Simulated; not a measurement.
Cubic perovskite LaAlO₃ (cubic high-temperature phase), treated with HSE06 (plane waves, PAW).

Run with plane-wave cutoff 460 eV, 6×6×6 k mesh, Fermi–Dirac smearing 0.01 eV, scalar-relativistic PAW data made under PBE.

Computed points:

```json
[
 {"V (Å³/atom)": "10.223", "E − E_lowest (meV/atom)": "19.75", "P (GPa)": "12.39"},
 {"V (Å³/atom)": "10.492", "E − E_lowest (meV/atom)": "4.51", "P (GPa)": "5.89"},
 {"V (Å³/atom)": "10.861", "E − E_lowest (meV/atom)": "0.00", "P (GPa)": "-1.75"},
 {"V (Å³/atom)": "11.030", "E − E_lowest (meV/atom)": "3.47", "P (GPa)": "-4.81"},
 {"V (Å³/atom)": "11.299", "E − E_lowest (meV/atom)": "15.34", "P (GPa)": "-9.22"}
]
```

Task: What bulk modulus B0 and pressure derivative B′ does a third-order Birch–Murnaghan fit give?

Result: V0 = 10.770 Å³/atom, B0 = 213 GPa, B′ = 4.2 (fit to the energies at full precision).

Measured, for comparison: bulk modulus 215 ± 4 GPa (room temperature, no zero-point or thermal correction, cubic phase above 14 GPa, extrapolated to zero pressure; as tabulated in Guennou et al. (2011), arXiv:1105.1276). Computed less measured: bulk modulus -0.9 % (inside the measured uncertainty).

Note: the relaxation could not lower the start's symmetry, so the cell can be a saddle point above a distorted one.

Spin–orbit coupling is not included.

Computed values are for the static lattice.
